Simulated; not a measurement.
The complex Mo vacancy + Mg on the Mo site in bcc Mo (the Mo site; Mo 2.74 Å away) and its isolated parts, neutral cells.

Level of theory: PBE, PAW (plane waves to 420 eV). Set-up: 54-site cell; 4×4×4 shifted k-points; finite-size errors of tenths of an eV; the relaxation kept the symmetry of the starting site.

```csv
defect,charge,"E_f, elements as references (eV)"
Mo vacancy,0,2.96
Mg on the Mo site,0,0.86
```

Problem. Is the complex bound in this cell, and by how much?

Solution. The complex has E_f = 3.50 eV: 2.96 + 0.86 − (3.50) = 0.32 eV, bound in this cell, though finite-size errors can be of similar size.
